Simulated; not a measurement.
Starting structure for a constructed model of the (100) surface of fcc Pd, a layer of Cu in place of the second plane (bottom of the slab: a bare face, its two planes held).

```
CELL_PARAMETERS angstrom
      2.78861     0.00000     0.00000
      0.00000     2.78861     0.00000
      0.00000     0.00000    26.00000
ATOMIC_POSITIONS crystal
  Pd 0.50000 0.50000 0.31201
  Pd 0.00000 0.00000 0.38786
  Pd 0.50000 0.50000 0.46370
  Pd 0.00000 0.00000 0.53954
  Cu 0.50000 0.50000 0.61376
  Pd 0.00000 0.00000 0.68799
```

All values below come from PBE (plane waves to 420 eV, PAW).

Set-up: 6 atoms, 9.8 Å thick at the start (thin: gaps and levels are the slab's own); mesh 13x13x1; 0.1 eV smearing; dipole correction on; 2 atoms held, the rest relaxed; symmetry of the start imposed; no spin, no spin-orbit, no U. Held atoms (counted from 1): 1, 2.

Q: Which atoms move most when this structure relaxes, how far, and what energy is gained?

A: the energy falls by 0.13 eV. It is one candidate, not shown to be the stable structure of the face. Moves over a fifth of the largest (Å, atoms counted from 1):

| atom | Δx | Δy | Δz |
|---|---|---|---|
| Pd6 | 0.00 | 0.00 | -0.35 |
| Cu5 | 0.00 | 0.00 | -0.15 |

Path of the relaxation:

```tsv
step	E − E_final (eV)	largest force component (eV/Å)
1	0.129	0.713
2	0.015	0.182
3	0.000	0.029
4	0.000	0.003
```
